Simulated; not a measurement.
## Worked sum: reaction energy

This concerns the reaction energy. Reaction: Sb2S3 (Pnma) + 3 O2 (gas) → 2 Sb (R-3m) + 3 SO2 (gas). Negative: the products are lower in energy.

Sb2S3 (Pnma), 20 atoms in the cell. Conventional cell: a = 11.1564 Å, b = 3.8457 Å, c = 10.9329 Å, α = 90.00°, β = 90.00°, γ = 90.00°.

Setting: static, neutral cells (PAW) whose structures rest at the PBE+D3(BJ) level. The program runs with its PAW set soft_1. Other levels take these structures, unless marked own geometry. The lattices are those relaxed with PBE+D3(BJ), so at other levels the solids can be strained, which adds to the spread. Larger cells are relaxed from a start prepared with the learned potential CHGNet, on a coarser mesh till forces fall under 0.03 eV/Å, which some starts already meet. A dispersion term (D3(BJ), or D4 for r2SCAN) was computed beside these levels and is taken off wherever the name lacks it. Space groups of crystals are read within 0.01 Å. Spin-orbit coupling is left out.

Total energies of the cells in eV, at zero smearing width. They compare only within one column; the weights balance every element.

```
cell          atoms  weight        r2SCAN  r2SCAN+D4 (own geometry)
------------  -----  ------  ------------  ------------------------
Sb (R-3m)         2      +4  -12998.36990              -12998.72648
Sb2S3 (Pnma)     20      −1  -62868.96671              -62872.14461
SO2 (gas)         3     +12   -2040.60499               -2040.63032
O2 (gas)          2     −12   -1131.97288               -1131.98107
```

r2SCAN: 4 × (-12998.36990) − (-62868.96671) + 12 × (-2040.60499) − 12 × (-1131.97288) = -28.098 eV; dividing by 4 gives -7.02 eV.

r2SCAN+D4 (own geometry): 4 × (-12998.72648) − (-62872.14461) + 12 × (-2040.63032) − 12 × (-1131.98107) = -26.552 eV; dividing by 4 gives -6.64 eV.

What follows from the r2SCAN value: Per mole of the reaction as written, -7.025 eV × 96.485 = -677.8 kJ.
